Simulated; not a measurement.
The parent structure is Mg2Si (space group Fm-3m, No. 225; a = 6.338 Å).

Calculations: r2SCAN, spin-orbit coupling left out.

For the base:

* **Valley order**: X along ⟨100⟩ 0.45 eV; L along ⟨111⟩ 1.76 eV
* **Volume per atom**: 21.22 Å³

Modification: hydrostatic tension (pressure −1 GPa).

Question: What happens to the valley order?

Answer: The valley order (the lowest conduction-band minima on the path, energy above the VBM, named in the base's zone) becomes X along ⟨100⟩ 0.47 eV; L along ⟨111⟩ 1.68 eV (base: X along ⟨100⟩ 0.45 eV; L along ⟨111⟩ 1.76 eV).

Question: Estimate the effect on the volume per atom.

Answer: The volume per atom goes up by 0.386 Å³, from 21.22 Å³ to 21.60 Å³.

The levels and masses belong to the bands next to the band gap. Load acts through the strain it causes; cell and atoms are relaxed under it. Stability against distortions was not tested.
